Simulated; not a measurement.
## SnS: pressure series

Base system: SnS in the GeS type structure (space group Pnma, No. 62; a = 11.1555 Å, b = 3.9999 Å, c = 4.2608 Å).

Cell and atoms are relaxed at each pressure.

Method: PBE-D3(BJ)/PAW, scalar-relativistic without spin-orbit coupling, earlier PAW set.

Computed cases, in order: pressure −2 GPa; pressure −1 GPa; 0 GPa (base); pressure 2.1 GPa; pressure 4.5 GPa; pressure 9 GPa; pressure 15 GPa; pressure 22.5 GPa; pressure 30 GPa.

Q: Between which two neighbouring cases does the band gap open or close?

A: Between pressure 4.5 GPa (0.13 eV) and pressure 9 GPa (zero). The whole series: pressure −2 GPa: 1.39 eV; pressure −1 GPa: 0.81 eV; 0 GPa (base): 0.70 eV; pressure 2.1 GPa: 0.45 eV; pressure 4.5 GPa: 0.13 eV; pressure 9 GPa: zero; pressure 15 GPa: zero; pressure 22.5 GPa: zero; pressure 30 GPa: zero.

The mesh was chosen for an insulator and is coarse for the gapless case. Load acts through the strain it causes; cell and atoms are relaxed under it. Whether these cells are dynamically stable was not tested. Competing high-pressure phases were not computed. The final runs are not spin-polarised. Under compression the atoms shift steadily towards more symmetric positions, and the cells from 15 GPa on have the higher symmetry Cmcm (No. 63). At −2 GPa the cell is strongly stretched (a = 12.12 Å, against 11.27 Å at −1 GPa), and its gap belongs to that expanded structure. The D3 term's C6 switches between coordination references near this geometry, which can add small steps to energies. The zero or small gap of SnS under pressure 4.5 GPa, SnS under pressure 9 GPa, SnS under pressure 15 GPa and SnS under pressure 22.5 GPa can change with the level of theory.
